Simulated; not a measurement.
Model: alpha-Al2O3(0001), fully hydroxylated, (sqrt3 x sqrt3)R30 cell, 3 oxygen layers, lowest OH layer fixed; cell 8.3 x 8.3 Å at 120°; about 4 Å thick over its heavy atoms, 18 atoms held. Method: PBE-D3(BJ) (plane waves to 420 eV, PAW). Sampling: 1x1x1 k points. Some slab states, those with an expected open shell, are spin-polarised and the others are not. Results hold for this slab, coverage and mesh. Energies are static: no zero-point or thermal part. Relaxed states are local minima reached from one prepared geometry each.

One CH3 a cell is brought to alpha-Al2O3(0001). Relaxed result near the molecule:

| atom | x (Å) | y (Å) | z (Å) |
|---|---|---|---|
| O(2) | -4.096 | 6.965 | 6.201 |
| O(3) | -3.915 | 4.152 | 6.147 |
| H(48) | -6.152 | 4.831 | 6.999 |
| H(50) | -3.124 | 6.990 | 6.274 |
| H(51) | -3.613 | 4.327 | 7.054 |
| H(54) | -1.486 | 4.794 | 6.976 |
| C(a0) | -3.558 | 5.247 | 9.099 |
| H(a1) | -2.524 | 5.167 | 9.425 |
| H(a2) | -4.281 | 4.518 | 9.459 |
| H(a3) | -3.875 | 6.095 | 8.493 |

Q: What is the adsorption energy against the free CH3 and the slab before, and how much of it is dispersion?

A: -0.24 eV (negative: bound); the D3 term gives -0.17 eV of it, the free CH3 being spin-polarised. Its closest contact to the surface is C(a0) to H(51) at 2.24 Å.
